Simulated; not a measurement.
free sheet of monolayer 1H MoSe2: Mo20Se40, 3 atomic planes, area 191 Å², cell height 16.3 Å with vacuum; both faces free, started from the relaxed sheet, in-plane cell fixed at 1.000 times the relaxed lattice. All values below come from PBE, large-core Se (plane waves, PAW). Mean temperature 1509 K, 11.7 ps sampled after 5.2 ps of Langevin dynamics; k-points: Γ only; no spin polarisation or spin-orbit coupling.

A denser in-plane k-mesh moves the forces of one frame by 0.03 eV/Å rms. Bonds are counted up to Mo-Se 2.93 Å; heights count from the centre of mass.

What happens at the sheet: give the outer plane spacing; normal motion of the outer planes over that of the middle; in-plane diffusion; coordination in the top plane; mean vibrational (phonon) frequency.


| Property | Result |
|---|---|
| outer plane spacing | 1.70 Å against 1.67 Å at the start (+2 %) |
| normal motion of the outer planes over that of the middle | 1.1 |
| in-plane diffusion | none seen within 11.7 ps |
| coordination in the top plane | 2-fold 3 %, 3-fold 97 % (bonds briefly stretched past the cutoff, not broken: counted up to 3.34 Å, all Se are 3-fold) |
| mean vibrational (phonon) frequency | 5.8 THz |
